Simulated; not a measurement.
# PBE and r2SCAN on neutral defects in 3C silicon carbide

Formation energies of the neutral state (stable somewhere in the gap where other charges were run) from the perfect host, its own elements and from beta tin; fcc Pb; hcp Hf; hcp Y; hcp Zr; ½ N2, every term with the same functional: PBE relaxations, and r2SCAN in the same spin state in PBE's cell and at PBE's places, which aren't its own minimum, while each reference phase is relaxed with its own functional. Where PBE's cell is larger than r2SCAN's own, r2SCAN sees the host under tension, which lowers the energy of atoms that need room, so part of the difference between the columns is strain; its size wasn't measured here. Each defect here takes out one Si atom and no C, so with elemental silicon as the reference the values stand at the silicon-rich limit.

Columns by functional: PBE, PAW; r2SCAN on PBE geometries, PAW. Details: 64-site cell; 2×2×2 shifted k-points; no spin–orbit coupling; finite-size errors of tenths of an eV; flagged in the runs: for some of the defects a doubtful potential alignment, a strain field that reaches the edge of the cell. Each defect was relaxed from one start or a few, so a lower configuration may exist.

| defect [sites at the start; spin in μB] | E_f, PBE (eV) | E_f, r2SCAN (eV) |
|---|---|---|
| Hf on the Si site [the Si site; unpolarised] | 1.87 | 1.58 |
| Zr on the Si site [the Si site; unpolarised] | 2.14 | 1.91 |
| Sn on the Si site [the Si site; unpolarised] | 2.97 | 2.77 |
| Y on the Si site [the Si site; moment 1.0] | 4.39 | 4.19 |
| Pb on the Si site [the Si site; unpolarised] | 4.97 | withheld |
| N on the Si site [the Si site; moment 1.0] | 6.07 | 6.56 |

Problem. Fit a straight line y = a + b·x to the 5 complete rows (x: E_f, PBE (eV); y: E_f, r2SCAN (eV)) and predict the withheld row, Pb on the Si site [the Si site; unpolarised].

Solution. Means x̄ = 3.488, ȳ = 3.402; Σ(x − x̄)² = 12.184, Σ(x − x̄)(y − ȳ) = 14.151; so b = 1.161 and a = ȳ − b·x̄ = -0.6493, with R² = 0.99 and a root-mean-square residual of 0.14. At x = 4.97 the line gives ȳ + b(x − x̄) = 5.12.

The run for Pb on the Si site [the Si site; unpolarised] gave 4.77, so the line lies 0.35 too high.

Over all 6 rows r2SCAN less PBE is -0.11 eV on average (median -0.20, from -0.29 to 0.49); all are substitutions on the Si site, but by unlike elements, and the high R² of such a line mostly reflects the wide spread of x.
